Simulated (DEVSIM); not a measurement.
System: Al/ZrO2/p-Ge capacitor, at 300 K.

```
layer (left to right)  material  thickness (nm)  Na (cm⁻³)
---------------------  --------  --------------  ---------
1                          ZrO2            4.10          -
2                            Ge            2000     8.7e16
```

Metal gate on the left, work function 4.1 eV. Fixed charge at the semiconductor interface -3.4e10 cm⁻² (in units of +e); no interface traps.

The device is made up for the run: typed textbook-type constants, with dimensions and the other settings drawn at random. Values at 300 K; Nc and Nv go as T^1.5, mobilities as T to minus their exponent, the gap by Varshni's rule with the affinity fixed.

```
parameter         ZrO2        Ge
----------------  ----  --------
gap (eV)           5.7     0.664
affinity (eV)      2.6         4
permittivity        25        16
Nc (cm⁻³)            -   1.04e19
Nv (cm⁻³)            -      6e18
Varshni α (eV/K)     -  0.000477
Varshni β (K)        -       235
```

Model (solved in DEVSIM): 1D Poisson equation in equilibrium, Boltzmann statistics, complete ionisation; no quantum confinement or tunnelling. Metal contacts follow the ideal Schottky-Mott rule: no Fermi-level pinning, no interface dipoles.

Base results: flat-band voltage (V) -0.45; capacitance of the dielectric stack (μF/cm²) 5.40; threshold voltage (band bending 2φF) (V) 0.00; minimum of the low-frequency capacitance (μF/cm²) 0.177.

### Question
What follows from this one change: substrate doping 8.7e+16 → 8.7e+15 cm^-3?

### Answer
flat-band voltage -0.45 → -0.39 V; capacitance of the dielectric stack little changed (5.40 μF/cm²); threshold voltage (band bending 2φF) 0.00 → -0.08 V; minimum of the low-frequency capacitance 0.177 → 0.0709 μF/cm².

### Question
What follows from this one change: temperature 300 → 450 K?

### Answer
flat-band voltage -0.45 → -0.31 V; capacitance of the dielectric stack little changed (5.40 μF/cm²); threshold voltage (band bending 2φF) 0.00 → -0.09 V; minimum of the low-frequency capacitance 0.177 → 0.326 μF/cm².

### Question
What follows from this one change: interface trap density 0 → 3e+11 cm^-2 eV^-1?

### Answer
flat-band voltage little changed (-0.46 V); capacitance of the dielectric stack little changed (5.40 μF/cm²); threshold voltage (band bending 2φF) little changed (0.00 V); minimum of the low-frequency capacitance 0.177 → 0.222 μF/cm².

### Question
What follows from this one change: fixed charge -3.4e+10 → -3.484e+12 cm^-2?

### Answer
flat-band voltage -0.45 → -0.35 V; capacitance of the dielectric stack little changed (5.40 μF/cm²); threshold voltage (band bending 2φF) 0.00 → 0.10 V; minimum of the low-frequency capacitance little changed (0.177 μF/cm²).

### Question
What follows from this one change: ZrO2 thickness 0.0041 → 0.0049 μm?

### Answer
flat-band voltage little changed (-0.45 V); capacitance of the dielectric stack 5.40 → 4.52 μF/cm²; threshold voltage (band bending 2φF) little changed (0.01 V); minimum of the low-frequency capacitance little changed (0.176 μF/cm²).
